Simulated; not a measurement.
# SnS2: response to strain

Take SnS2 in the CdI2 type structure (space group P-3m1, No. 164; layered, stacked along the Cartesian z axis) as the base.

```
SnS2
1.0
    3.66939     0.00000     0.00000
   -1.83470     3.17779     0.00000
    0.00000     0.00000     5.80621
Sn S
1 2
Direct
  0.00000   0.00000   0.00000
  0.33333   0.66667   0.25460
  0.66667   0.33333   0.74540
```

Cartesian axes are those of the cell as printed.

Strains are applied to the cell and any free atomic positions relax; under biaxial strain the out-of-plane vector relaxes too.

All numbers come from PBE-D3(BJ) (PAW; 420 eV plane waves; no spin-orbit coupling).

Notes on the quantities. pressure: mean of the normal stresses, compression positive.

| variant | shortest interatomic distance | pressure | gap character |
|---|---|---|---|
| base | 2.583 Å | 0.00 GPa | indirect, K–Γ (87 % along) → k = (0, 0.400, 1/3) in the run's primitive reciprocal basis |
| biaxial strain −2.00 %, plane normal [001], relaxed out of plane | 2.564 Å | … | indirect, k = (0, 0.100, 0.167) in the run's primitive reciprocal basis → L–M (33 % along) |
| biaxial strain −1.95 %, plane normal [001], relaxed out of plane | 2.564 Å | 2.07 GPa | indirect, k = (0, 0.100, 0.167) in the run's primitive reciprocal basis → L–M (33 % along) |
| biaxial strain +1.08 %, plane normal [001], relaxed out of plane | 2.594 Å | -1.00 GPa | … |
| isotropic strain −2.15 % | 2.558 Å | 3.39 GPa | – |
| isotropic strain −1.71 % | 2.563 Å | 2.60 GPa | – |
| uniaxial strain ε_xx = −5.64 % | 2.536 Å | 3.85 GPa | indirect, Γ–M₂ (33 % along) → k = (-1/2, 0, 1/3) in the run's primitive reciprocal basis |
| uniaxial strain ε_xx = +4.16 % | 2.570 Å | -2.09 GPa | indirect, Γ → k = (0, 0.400, 1/3) in the run's primitive reciprocal basis |
| uniaxial strain ε_yy = −3.01 % | 2.546 Å | … | indirect, Γ–C (20 % along) → k = (0, -1/2, 1/3) in the run's primitive reciprocal basis |
| uniaxial strain ε_zz = +1.34 % | 2.584 Å | -0.23 GPa | … |

Question: Fill in the withheld entries from the trend.

Answer: 
- biaxial strain −2.00 %, plane normal [001], relaxed out of plane, pressure: 2.13 GPa
- biaxial strain +1.08 %, plane normal [001], relaxed out of plane, gap character: indirect, Γ → k = (0, 0.400, -1/3) in the run's primitive reciprocal basis
- uniaxial strain ε_yy = −3.01 %, pressure: 1.89 GPa
- uniaxial strain ε_zz = +1.34 %, gap character: indirect, K–Γ (80 % along) → L–M (33 % along)

Semilocal Kohn–Sham gaps tend to fall short of experiment. No phonon test of stability was made. k-point labels follow each cell's own Brillouin zone.
